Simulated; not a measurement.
Starting structure for a constructed model of the (0001) surface of 4H silicon carbide, Si-terminated, (√3x√3)R30° Bi adatom at H3 (bottom of the slab: 3 H on 3 bottom sites).

```yaml
crystal:
  lattice:
    - [4.64113, 2.67956, 0.00000]
    - [-4.64113, 2.67956, 0.00000]
    - [0.00000, 0.00000, 27.50000]
  atoms:
    - { symbol: C, position: [0.00000, 0.00000, 0.33433] }
    - { symbol: C, position: [0.33333, 0.66667, 0.33433] }
    - { symbol: C, position: [0.66667, 0.33333, 0.33433] }
    - { symbol: Si, position: [0.00000, 0.33333, 0.35739] }
    - { symbol: Si, position: [0.33333, 0.00000, 0.35739] }
    - { symbol: Si, position: [0.66667, 0.66667, 0.35739] }
    - { symbol: C, position: [0.00000, 0.33333, 0.42665] }
    - { symbol: C, position: [0.33333, 0.00000, 0.42665] }
    - { symbol: C, position: [0.66667, 0.66667, 0.42665] }
    - { symbol: Si, position: [0.00000, 0.00000, 0.44946] }
    - { symbol: Si, position: [0.33333, 0.66667, 0.44946] }
    - { symbol: Si, position: [0.66667, 0.33333, 0.44946] }
    - { symbol: C, position: [0.00000, 0.00000, 0.51850] }
    - { symbol: C, position: [0.33333, 0.66667, 0.51850] }
    - { symbol: C, position: [0.66667, 0.33333, 0.51850] }
    - { symbol: Si, position: [0.00000, 0.66667, 0.54156] }
    - { symbol: Si, position: [0.33333, 0.33333, 0.54156] }
    - { symbol: Si, position: [0.66667, 0.00000, 0.54156] }
    - { symbol: C, position: [0.00000, 0.66667, 0.61082] }
    - { symbol: C, position: [0.33333, 0.33333, 0.61082] }
    - { symbol: C, position: [0.66667, 0.00000, 0.61082] }
    - { symbol: Si, position: [0.00000, 0.00000, 0.63362] }
    - { symbol: Si, position: [0.33333, 0.66667, 0.63362] }
    - { symbol: Si, position: [0.66667, 0.33333, 0.63362] }
    - { symbol: H, position: [0.00000, 0.00000, 0.29324] }
    - { symbol: H, position: [0.33333, 0.66667, 0.29324] }
    - { symbol: H, position: [0.66667, 0.33333, 0.29324] }
    - { symbol: Bi, position: [0.00000, 0.33333, 0.70676] }
```

The numbers are results of PBE (plane waves to 420 eV, PAW), not measurements.

Set-up: 28 atoms, 11.4 Å thick at the start with caps and adatoms (thin: gaps and levels are the slab's own); mesh 6x6x1; 0.025 eV smearing; dipole correction on; 6 atoms held, the rest relaxed; held to the start's symmetry, so lower structures may exist; no spin, no spin-orbit, no U. Held atoms (counted from 1): 1, 2, 3, 4, 5, 6.

Question: Which atoms move most when this structure relaxes, how far, and what energy is gained?

Answer: the energy falls by 0.47 eV. In PBE it lies 0.10 eV a 1x1 cell over the lowest computed structure of the same composition ((√3x√3)R30° Bi adatom at T4). Moves over a fifth of the largest (Å, atoms counted from 1):

```csv
atom,Δx,Δy,Δz
Bi28,0.00,0.00,0.25
Si22,-0.06,0.03,0.03
Si23,0.00,-0.07,0.03
Si24,0.06,0.03,0.03
```

Path of the relaxation:

```json
[
 {"step": "1", "E − E_final (eV)": "0.475"},
 {"step": "2", "E − E_final (eV)": "0.049"},
 {"step": "3", "E − E_final (eV)": "0.005"},
 {"step": "4", "E − E_final (eV)": "0.001"},
 {"step": "5", "E − E_final (eV)": "0.000"},
 {"step": "6", "E − E_final (eV)": "0.000"}
]
```
